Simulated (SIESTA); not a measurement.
**Converging the k-point mesh at a smearing width of 0.02 eV: Bi (R-3m, 2 atoms in the cell)**

```
Bi
1.0
    4.14499    -2.26363     0.00000
    4.14499     2.26363     0.00000
    2.90880     0.00000     3.72073
Bi
2
Cartesian
  2.66796   0.00000   0.88642
  8.57827   0.00000   2.85008
```

Method: SIESTA 5.4.2 with GGA PBEsol, numerical atomic orbitals DZP, PseudoDojo PBEsol standard norm-conserving potentials (rewritten from UPF to PSML).

Base settings: XC.functional = GGA; XC.authors = PBEsol; potentials = PseudoDojo PBEsol standard; PAO.BasisSize = DZP; PAO.EnergyShift = 0.01 Ry; MeshCutoff = 400 Ry; kgrid.MonkhorstPack = 8 8 8; OccupationFunction = MP; OccupationMPOrder = 0; ElectronicTemperature = 1160.45 K.

In this ladder: ElectronicTemperature = 232.09 K.

Only quantities that move along the ladder and can be compared are tabulated.

Core times come from one kind of shared machine, to one figure; runs under 30 s give none.

The starting cell has typed, rounded lattice constants, without a prior relaxation at this level. Its lattice was rescaled by up to half a per cent. One atom was moved a little off its site on purpose. Values carry the incompleteness of an atom-centred basis.

Steps (kgrid.MonkhorstPack): 3 3 3; 4 4 4; 5 5 5; 6 6 6; 7 7 7; 8 8 8; 10 10 10; 12 12 12; 14 14 14; 21 21 21.

**Question.** What is the coarsest kgrid.MonkhorstPack that holds the forces within 0.02 eV/Å of the last step, with all finer ones?

**Answer.** 10 10 10, at about 0.2 of the last step's time; the step before is off by 0.056 eV/Å.

**Question.** What is the state of the free energy at the end of the ladder?

**Answer.** Still drifting one way, by 2.4 meV/atom over the last two steps, so the last step is no safe reference.

**Question.** What is the state of the pressure at the end of the ladder?

**Answer.** Still drifting one way, from 0.08 to 0.11 GPa over the last two steps, so the last step is no safe reference.

| kgrid.MonkhorstPack | free energy less the last step's (meV/atom) | pressure (GPa) | largest difference of a force vector from the last step's (eV/Å) | core time / last (rough) |
|---|---|---|---|---|
| 3 3 3 | -70.36 | -0.13 | 0.198 | – |
| 4 4 4 | -24.16 | -0.14 | 0.306 | – |
| 5 5 5 | -23.08 | -0.16 | 0.163 | – |
| 6 6 6 | -12.61 | 0.04 | 0.119 | – |
| 7 7 7 | -14.49 | -0.04 | 0.028 | – |
| 8 8 8 | -6.36 | 0.04 | 0.056 | – |
| 10 10 10 | -4.39 | 0.05 | 0.014 | 0.2 |
| 12 12 12 | -2.38 | 0.08 | 0.005 | 0.2 |
| 14 14 14 | -1.30 | 0.10 | 0.004 | 0.5 |
| 21 21 21 | 0.00 | 0.11 | 0.000 | 1 |

Two neighbours can agree and both be off: 3 3 3 and 4 4 4 differ by 0.01 GPa in the pressure, yet lie about 0.25 GPa from the last step.
